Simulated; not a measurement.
Computed paths: Cd vacancy in CdWO4 (P2/c), charge state -2

Consider Cd vacancy in CdWO4 (P2/c), charge state -2. The numbers are results of PBE, PAW (plane waves to 420 eV), not measurements.

96-site cell at the relaxed PBE lattice, the Γ point alone, smearing 0.01 eV, spin-restricted, no finite-size correction. Static, classical nuclei. Spin-orbit coupling is left out. The charge state is imposed; whether it is stable for some Fermi level was not computed. Forms of the defect that were not tried may lie lower.

Barriers: single points on a 2×2×2 k-point mesh shifted by half a step at the bands' geometries.

```json
[
 {"Route": "a nearby Cd atom hops onto the vacant site", "Start site over the lowest site run (eV)": "0.00", "Hop (Å)": "3.12", "Forward barrier (eV)": "0.91", "Backward barrier (eV)": "0.91", "Neighbours at the start": "O at 2.22, O at 2.28, O at 2.32, O at 2.33, O at 2.34, O at 2.42 Å", "Neighbours at the saddle": "2 O at 2.01, 2 O at 2.46 Å", "Saddle order": "not checked, on a symmetry element", "Forward, on the band's own sampling (eV)": "0.92"}
]
```

Paths come from nudged elastic bands with a climbing image.  A band can be held on a symmetry element, so unchecked saddle points there may be too high.
